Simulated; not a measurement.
## Response to strain in AlAs

Consider AlAs in the zinc blende structure (space group F-43m, No. 216; a = 5.728 Å). Axes: x, y, z lie along the cube axes.

Strains are applied to the cell and any free atomic positions relax; under biaxial strain the out-of-plane vector relaxes too.

All numbers come from plane-wave PAW DFT at the PBE level (unnamed code 420 eV), no SOC, earlier PAW set.

Candidates:
(a) tensor shear ε_yz = −0.72 %
(b) isotropic strain −1.79 %
(c) biaxial strain +3.56 %, plane normal [111], relaxed out of plane
(d) biaxial strain +3.74 %, plane normal [001], relaxed out of plane
(e) tensor shear ε_xy = −1.81 %

Notes on the quantities. energy relative to the base: free energy F.

Problem. Order them by energy relative to the base, lowest first.

Solution. (a) tensor shear ε_yz = −0.72 % (+0.8 meV/atom), (e) tensor shear ε_xy = −1.81 % (+4.9 meV/atom), (b) isotropic strain −1.79 % (+15 meV/atom), (d) biaxial strain +3.74 %, plane normal [001], relaxed out of plane (+20 meV/atom), (c) biaxial strain +3.56 %, plane normal [111], relaxed out of plane (+26 meV/atom)

Whether these cells are dynamically stable was not tested.
